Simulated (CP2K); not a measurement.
A self-consistent single point of C (Fd-3m, 2 atoms in the cell) with CP2K.

Method of the run: PBEsol, GPW, DZVP-MOLOPT-SR-GTH basis, GTH-PBE potentials (GTH_POTENTIALS) (CP2K).

```xyz
2
Lattice="2.4826 0.0000 0.0000 1.2413 2.1500 0.0000 1.2413 0.7167 2.0270" Properties=species:S:1:pos:R:3 pbc="T T T"
C      2.4826     1.4333     1.0135
C      3.7239     2.1500     1.5203
```

Reference input (self-consistent single point, DFT PBE, GPW, DZVP-MOLOPT-SR-GTH basis, GTH-PBE potentials (GTH_POTENTIALS)): CUTOFF = 400 Ry; REL_CUTOFF = 40 Ry; SMEAR/METHOD = FERMI_DIRAC; ELECTRONIC_TEMPERATURE = 580.23 K; KPOINTS/SCHEME = MONKHORST-PACK 13 13 13; XC_FUNCTIONAL = PBE; C/BASIS_SET = DZVP-MOLOPT-SR-GTH-q4; C/POTENTIAL = GTH-PBE-q4; METHOD = GPW; EPS_DEFAULT = 1e-11; NGRIDS = 4; SCF_GUESS = ATOMIC. This run's input differs from it in these lines:

```diff
@@ -43,3 +43,6 @@
     &XC
-      &XC_FUNCTIONAL PBE
+      &XC_FUNCTIONAL
+        &PBE
+          PARAMETRIZATION PBESOL
+        &END PBE
       &END XC_FUNCTIONAL
```

The program printed (abridged):

```
 SCF WAVEFUNCTION OPTIMIZATION

  Step     Update method      Time    Convergence         Total energy    Change
     1 NoMix/Diag. 0.20E+00      -     0.95296481       -11.4751128211 -1.15E+01
     2 Broy./Diag. 0.20E+00      -     0.00661857       -10.9183661353  5.57E-01
     3 Broy./Diag. 0.20E+00      -     0.02762880       -11.2727487404 -3.54E-01
     4 Broy./Diag. 0.20E+00      -     0.00009260       -11.3813889442 -1.09E-01
     5 Broy./Diag. 0.20E+00      -     0.00036194       -11.3609436176  2.04E-02
     6 Broy./Diag. 0.20E+00      -     0.00001743       -11.3590994760  1.84E-03
   [... 3 lines left out ...]
    10 Broy./Diag. 0.20E+00      -     0.00000861       -11.3601496805 -4.10E-06
    11 Broy./Diag. 0.20E+00      -     0.00000992       -11.3601501601 -4.80E-07
    12 Broy./Diag. 0.20E+00      -     0.00000199       -11.3601504198 -2.60E-07
    13 Broy./Diag. 0.20E+00      -     0.00000030       -11.3601504155  4.27E-09
  *** SCF run converged in    13 steps ***

  Overlap energy of the core charge distribution:               0.00000004347367
  Self energy of the core charge distribution:                -26.67001585353042
  Core Hamiltonian energy:                                      8.53357183532177
  Hartree energy:                                              10.34624684382997
  Exchange-correlation energy:                                 -3.56995328461419
  Electronic entropic energy:                                  -0.00000000000000
  Fermi energy:                                                 0.52917929678215

  Total energy:                                               -11.36015041551920
  Total energy (extrapolated to T->0):                        -11.36015041551920

                     Mulliken Population Analysis

   [... lines left out ...]

 STRESS| Analytical stress tensor [bar]
 STRESS|                        x                   y                   z
 STRESS|      x        2.24830182044E+05   3.05603574976E+00   2.16196632430E+00
 STRESS|      y        3.05603574976E+00   2.24825813844E+05   2.67421775338E+00
 STRESS|      z        2.16196632430E+00   2.67421775338E+00   2.24822678774E+05
 STRESS| 1/3 Trace                                             2.24826224888E+05
```

The run converged in 13 iterations. Against the reference run the pressure goes from 25.87 to 22.48 GPa and the gap on the mesh goes from 4.391 to 4.224 eV.

The starting cell comes from a database of computed structures (which also holds hypothetical and non-ambient phases and stackings), without a prior relaxation at this level. Its lattice was rescaled by a random factor within 2.5 % of one. Values carry the incompleteness of an atom-centred basis. The potentials were made for another functional than the one used. With a pressure of about 22 GPa the cell is away from its equilibrium volume at this level.

Cost on one core of a shared machine: roughly 70 s.
